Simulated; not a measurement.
**Formation enthalpy of TiSi₂ (model structure, started from the Al2Cu type, I4/mcm, No. 140, and relaxed to or very near the higher symmetry P4/mmm, No. 123; 6 atoms in the cell) at several levels of theory**

No measured value is used here.

| level (code) | value (eV/atom) |
|---|---|
| PBE | -0.149 |
| PBEsol | -0.224 |
| PBE-D3(BJ) | -0.176 |

Each level is taken at its own relaxed cell. The program's density-functional and Hartree–Fock values are scalar-relativistic unless marked +SOC, with PAW data made under PBE.

A model structure was made by putting elements into a prototype or built by hand; it is no filed structure, need not be a known phase, and can be a saddle point held by its symmetry.

The program is a first-principles code.
